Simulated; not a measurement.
**Tm, response to strain**

The reference is Tm in the hcp (Mg type) structure (space group P6_3/mmc, No. 194; a = 3.673 Å, c = 6.002 Å; ferromagnetic; relaxed with 0.1 eV smearing). Axes: x lies along a and z along c of the hexagonal cell.

Strains are applied to the cell and any free atomic positions relax; under biaxial strain the out-of-plane vector relaxes too; under stress the whole cell relaxes.

Method: PBE, no SOC.

Notes on the quantities. energy relative to the base: free energy F.

```json
[
 {"case": "base", "space group": "P6_3/mmc (No. 194)", "largest site moment": "1.19 μB", "energy relative to the base": "0 meV/atom", "shortest interatomic distance": "3.673 Å"},
 {"case": "biaxial strain +1.32 %, plane normal [001], relaxed out of plane", "space group": "P6_3/mmc (No. 194)", "largest site moment": "1.18 μB", "energy relative to the base": "–", "shortest interatomic distance": "3.685 Å"},
 {"case": "isotropic strain −2.33 %", "space group": "P6_3/mmc (No. 194)", "largest site moment": "1.20 μB", "energy relative to the base": "+11 meV/atom", "shortest interatomic distance": "3.587 Å"},
 {"case": "isotropic strain −0.49 %", "space group": "P6_3/mmc (No. 194)", "largest site moment": "1.19 μB", "energy relative to the base": "+0.5 meV/atom", "shortest interatomic distance": "3.655 Å"},
 {"case": "isotropic strain −0.23 %", "space group": "P6_3/mmc (No. 194)", "largest site moment": "1.19 μB", "energy relative to the base": "+0.1 meV/atom", "shortest interatomic distance": "3.664 Å"},
 {"case": "uniaxial strain ε_yy = −1.64 %", "space group": "Cmcm (No. 63)", "largest site moment": "1.23 μB", "energy relative to the base": "-3.8 meV/atom", "shortest interatomic distance": "3.628 Å"},
 {"case": "uniaxial stress, 2 GPa compression along z", "space group": "P6_3/mmc (No. 194)", "largest site moment": "1.19 μB", "energy relative to the base": "+8.5 meV/atom", "shortest interatomic distance": "3.584 Å"},
 {"case": "uniaxial stress, 2 GPa tension along z", "space group": "P6_3/mmc (No. 194)", "largest site moment": "1.19 μB", "energy relative to the base": "+11 meV/atom", "shortest interatomic distance": "3.664 Å"}
]
```

The magnetic state is the one reached from the starting moments; the real material's order can differ, and small cells can't hold many antiferromagnetic ones. Open 4f shells without U are poorly described, and the f state was not checked. Stability under load was not tested beyond the relaxation. Under uniaxial strain ε_yy = −1.64 % the cell ends below the base's energy or with stress of the wrong sign: the atoms slid into a distortion or the cell is elastically unstable, so the base is not a stable minimum at this level.
